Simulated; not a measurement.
A computed series for CdS: response to strain

Start from CdS in the zinc blende structure (space group F-43m, No. 216; a = 5.824 Å). Axes: x, y, z lie along the cube axes.

Strains are applied to the cell and any free atomic positions relax; under biaxial strain the out-of-plane vector relaxes too.

Levels (PAW): PBEsol (420 eV, no SOC); r2SCAN (500 eV, no spin-orbit coupling); HSE06 (420 eV, no spin-orbit coupling).

Band gaps by level, all at the geometries relaxed with PBEsol:

```json
[
 {"case": "base", "PBEsol": "1.01 eV", "r2SCAN": "1.61 eV", "HSE06": "2.17 eV"},
 {"case": "biaxial strain −1.12 %, plane normal [001], relaxed out of plane", "PBEsol": "0.99 eV", "r2SCAN": "1.59 eV", "HSE06": "2.16 eV"},
 {"case": "biaxial strain −1.04 %, plane normal [001], relaxed out of plane", "PBEsol": "1.00 eV", "r2SCAN": "1.59 eV", "HSE06": "2.16 eV"},
 {"case": "biaxial strain +0.71 %, plane normal [001], relaxed out of plane", "PBEsol": "0.97 eV", "r2SCAN": "1.56 eV", "HSE06": "…"},
 {"case": "uniaxial strain ε_yy = −2.10 %", "PBEsol": "1.01 eV", "r2SCAN": "1.61 eV", "HSE06": "…"},
 {"case": "tensor shear ε_yz = +0.79 %", "PBEsol": "0.98 eV", "r2SCAN": "1.57 eV", "HSE06": "…"}
]
```

What belongs in the blanks?


- biaxial strain +0.71 %, plane normal [001], relaxed out of plane, HSE06: 2.13 eV
- uniaxial strain ε_yy = −2.10 %, HSE06: 2.18 eV
- tensor shear ε_yz = +0.79 %, HSE06: 2.14 eV

Single points use the geometry relaxed with PBEsol. No phonon test of stability was made.
